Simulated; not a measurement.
Start from ZrB₂ (space group P6/mmm, No. 191; a = 3.1714 Å, c = 3.5418 Å; relaxed with 0.1 eV smearing). Axes: x lies along a and z along c of the hexagonal cell.

Calculations: unnamed code, PBE, PAW, cutoff 420 eV, no spin-orbit coupling.

Base values:

| Quantity | Value |
|---|---|
| Pressure | 0.0 GPa |
| Shortest interatomic distance | 183.1 pm |

It is then changed as follows: compressive biaxial strain of 1.00 % in the plane normal to [001], as in epitaxy on a mismatched substrate; the out-of-plane cell vector and the atoms relax.

Question: Predict the new pressure.

Answer: The pressure (mean of the normal stresses, compression positive) goes from zero to 3.8 GPa.

Question: What happens to the out-of-plane strain?

Answer: The out-of-plane strain amounts to +0.56 %.

Question: What does the calculation give for the shortest interatomic distance after the change?

Answer: The shortest interatomic distance decreases by 1.8 pm (183.1 pm → 181.3 pm).

No phonon test of stability was made. The final runs are not spin-polarised.
